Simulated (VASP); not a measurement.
# Mg2Si: energy against the displacement of an atom

Mg2Si (antifluorite, Fm-3m, 20.348 Å³/atom and stress up to 0.01 GPa in the relaxed cell, cube axes along x, y and z) under a displacement u of the Si atom at (3.125, 6.250, 3.125) Å, one of 3 in the cell, and of all its periodic images, along (1, 1, 1). LDA in VASP (plane waves, PAW), 480 eV, 8×8×8 Γ-centred mesh, Gaussian smearing 0.05 eV; the cell and the other atoms are held.

Here q stands for square of the displacement and y for E less E0.

```
square of the displacement (Å²)  E less E0 (meV/cell)
-------------------------------  --------------------
0.0000                                            0.0
0.0004                                            1.1
0.0016                                            4.4
0.0049                                           13.6
0.0324                                              ?
```

Fit y of the 4 rows that show it with a straight line. Means: q 0.0017250, y 4.78. About the means, the sum of products is 0.041173 and the sum of squares of q is 1.4827e-5; the slope is their ratio. Least squares gives y = -0.01 + 2777·q. Residuals (row less fit): 0.01, 0.00, -0.03, 0.00; standard error 0.02 (degrees of freedom: 2). The Si site is a centre of inversion, so the energy is the same for u and −u. Twice the slope is the force constant of this zone-centre displacement, 5.55 ± 0.01 eV/Å².

Q: Predict the withheld y at q = 0.0324 from the fit, and compare with the calculation.

A: y = -0.01 + 2777 × 0.0324 = 89.96 meV/cell. The calculation gives 92.2 meV/cell, 2.24 meV/cell above the prediction (2.4 % of the range of y in the table). The row lies outside the fitted rows, so this is an extrapolation. The scatter of the fitted rows lies at the last printed digit.

A polynomial of degree 2 through the 6 other runs of the series gives 92.2 there, so most of the miss is curvature that the fit leaves out. Rows are the converged runs of the series near zero and its far end, less any whose ions stayed unrelaxed beside relaxed ones; series whose fitted rows scatter by over a few per cent of the range, as at a crossing or softening among them, aren't shown in this form. Most that stay on the fit to the last digits aren't either.
